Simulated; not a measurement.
## Hypothetical Fm-3m WGe2: point defects

Base system: a 12-atom supercell of WGe$_{2}$ (space group Fm-3m, No. 225; a = 6.049 Å; a hypothetical phase, not in the database extracts checked) at its relaxed geometry.

One neutral defect a cell, atoms relaxed at fixed cell.

Level of theory: plane-wave PAW DFT at the PBEsol level (unnamed code 420 eV), spin-orbit coupling left out, earlier PAW set.

| variant | largest displacement of a host atom from its site in the perfect cell | pressure |
|---|---|---|
| perfect supercell | – | 0.2 GPa |
| W vacancy, symmetric start | 0.01 Å | -3.8 GPa |
| Pb on a Ge site, symmetric start | 0.17 Å | 6.9 GPa |
| Ge interstitial (started 2.36 Å from the nearest host atom), symmetric start | 0.63 Å | 4.0 GPa |
| Li interstitial (started 2.36 Å from the nearest host atom) | 0.50 Å | -2.4 GPa |
| Ge on a W site (antisite), symmetric start | 0.09 Å | 2.7 GPa |

In so small a cell the defect repeats every few ångströms: this is an ordered compound, not a dilute defect. Defects with a symmetric start kept the site's symmetry and may sit on a saddle; only the Li interstitial started slightly shaken. The perfect crystal was also relaxed within its full symmetry and may itself be unstable, so the shifts and pressure with Li may partly come from the host's own distortion and don't compare directly with the other rows. All final runs are without spin polarisation. W3Ge8, WGe2, PbW4Ge7 and W4Ge9 have a high density of states at the Fermi level and may be magnetic at this level.
